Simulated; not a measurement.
CsCl-type CuZn was calculated with r²SCAN (PAW).

Run with plane-wave cutoff 600 eV, 22×22×22 k mesh, Fermi–Dirac smearing of a width set by the program, no spin polarisation, scalar-relativistic PAW data made under PBE.

Computed at the level's own relaxed cell.

Q: Estimate the polycrystal shear modulus (Hill average), Voigt–Reuss–Hill bulk modulus, elastic constant C44, elastic constant C12, Poisson ratio and elastic constant C11 that the calculation returns.

A: 
* **polycrystal shear modulus (Hill average)**: 41.6 GPa
* **Voigt–Reuss–Hill bulk modulus**: 134 GPa
* **elastic constant C44**: 96.2 GPa
* **elastic constant C12**: 127 GPa
* **Poisson ratio**: 0.359
* **elastic constant C11**: 147 GPa

Elastic constants are with the ions relaxed.

The program is a first-principles code.
